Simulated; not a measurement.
Start from TaC in the rock salt structure (space group Fm-3m, No. 225; a = 4.463 Å).

Level of theory: r2SCAN/PAW, spin-orbit coupling left out, earlier PAW set.

Base values:

| Quantity | Result |
|---|---|
| Volume per atom | 11.11 Å³ |

It is then changed as follows: full substitution Ta → Hf, then cell and atoms are relaxed.

Question: Predict the new volume per atom.

Answer: The volume per atom increases by 1.38 Å³ (11.11 Å³ → 12.49 Å³).

No phonon test of stability was made. All final runs are without spin polarisation. An odd electron count without spin: TaC.
